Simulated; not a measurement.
A user runs the unnamed code on a (110) slab of Zn (cut from a hypothetical double-hcp parent, space group no. 194, not zinc's own hcp phase; 24 atoms in the cell) and asks whether the run is sound. The aim is a self-consistent single point with DFT, PBE, plane waves, PAW files.

Cell that was meant: a = 4.9046 Å, b = 9.1109 Å, c = 18.9746 Å, α = 90.00°, β = 90.00°, γ = 90.00°.

Part of the input:

Unnamed-code input:
```yaml
    - { symbol: Zn, position: [0.41176500, 0.50000000, 0.68378800] }
    - { symbol: Zn, position: [0.74509800, 0.75000000, 0.68378800] }
    - { symbol: Zn, position: [0.07843100, 0.25000000, 0.68378800] }
basis:
  ecutwfc: 210.0 eV
kpoints:
  mp_grid: { grid: [5, 3, 1] }
hamiltonian:
```

Output, abridged:

```
   [... lines left out ...]
Bands: 173, of which v1, the nominal top of the filled ones, is band 144 counted from 1 (143 counted from 0)
Symmetry: 8 space group operations
Space group: Pbcm (ITA 57), of the structure as read, at distance tolerance 9.5e-5 Å
k-points: 6 of 15
Initial density: superposition of atomic densities (neutral atoms: chi_scale 0, normalization atom)
Initial wavefunctions: pseudopotential atomic-orbital guess
Eigensolver: davidson
Functional: x = pbe(κ = 0.804, μ = 0.2195149727645171), c = pbe(β = 0.06672455060314922)
SCF iter   1: F=—  HF=-79548.443198 eV  |F-HF|=—  |Δ(HF+E_count)|=         —  Δρ=5.43e-2  dr2=1.49e1  ethr=3.10e-3  ⟨swp⟩=12.5  Hψ=5942  notcnv=0  defer=30
all-band conjugate gradients solve this SCF's bands
preconditioner: auto → LDOS
SCF iter   2: F=—  HF=-79576.057320 eV  |F-HF|=—  |Δ(HF+E_count)|=    2.76e1  S|Δr|=    0.00e0  Δρ=1.47e-1  dr2=8.92e1  ethr=3.10e-3  ⟨swp⟩=3.0  Hψ=3022  notcnv=0  defer=124  recentre
   [... lines left out ...]
SCF iter   9: F=—  HF=-79532.400316 eV  |F-HF|=—  |Δ(HF+E_count)|=   5.73e-4  S|Δr|=    0.00e0  Δρ=4.22e-5  dr2=9.26e-6  ethr=1.53e-8  ⟨swp⟩=2.0  Hψ=1761  notcnv=0  defer=126
SCF iter  10: F=—  HF=-79532.400313 eV  |F-HF|=—  |Δ(HF+E_count)|=   2.38e-6  S|Δr|=    0.00e0  Δρ=3.82e-6  dr2=1.47e-7  ethr=3.22e-9  ⟨swp⟩=2.2  Hψ=1769  notcnv=0  defer=126
SCF iter  11: F=-79532.400314 eV  HF=-79532.400314 eV  |F-HF|=3.04e-8  |Δ(HF+E_count)|=   1.78e-7  S|Δr|=    0.00e0  Δρ=1.05e-6  dr2=1.05e-8  ethr=3.47e-11  ⟨swp⟩=14.5  Hψ=5420  notcnv=0
SCF 1 converged in 11 iterations: F = -79532.400314 eV  dr2 = 1.05e-8
Stability not checked (fill_not_monotonic)
Free energy (F): -79532.400314 eV
Internal energy: -79532.391367 eV  (E = F + TS)
E sigma→0 (E₀):  -79532.398077 eV
Entropy (-TS):   -0.008947 eV (-0.373 meV/atom)
Fermi energy:    2.309127 eV
--- Forces (eV/Å), atoms counted from 1 ---
  atom   1  Zn    -0.00000000     0.00000000    -0.06534830
  atom   2  Zn     0.00000000     0.00000000    -0.06534830
  atom   3  Zn    -0.23846642    -0.00000000    -0.10208506
   [... lines left out ...]
  atom  24  Zn     0.23846642    -0.00000000     0.10208506
--- Stress (GPa, compression-positive) ---
       -1.528373       0.000000       0.000000
        0.000000      -0.607285       0.000000
        0.000000       0.000000       1.650324
  P = ⅓ Tr σ = -0.1618 GPa (-1.618 kbar)
  The stress holds the Pulay correction. Without it, at fixed plane waves, as pw.x and ABINIT print it: P = -115.6134 GPa
```

Task: Can these results be used? Check the input.

Result: The run is not sound. The fault is a basis or grid far too coarse for these potentials. Far below the cutoff that the potentials were made for, the basis cannot represent the orbitals near the nuclei, and energies, forces and above all the stress go wrong. To fix it, restore the cutoff that the potentials need and check convergence. The run converged in 11 iterations without an error; against the sound input the free energy goes up by 4.97 eV/atom and the largest force goes from 0.403 to 0.429 eV/Å.

The sound input it was made from differs as follows (other fixes are possible):
```diff
-basis:
-  ecutwfc: 210.0 eV
```

With that input, the run converged in 11 iterations: free energy E − TS (on the zero of these files) -79651.5922 eV; Fermi level (on the code's own zero) 2.26 eV; pressure averaged over the cell with its vacuum -1.69 GPa; largest force (vector length) 0.403 eV/Å (DFT, PBE, plane waves, PAW files).

On the sound input: the starting cell was generated: these elements placed on a structure prototype, without a prior relaxation; it has the four-layer double-hcp stacking, whereas real zinc is hcp. The slab is cut from that crystal, and its faces are unrelaxed. Its lattice was rescaled in the plane by a random factor within 2.5 % of one.
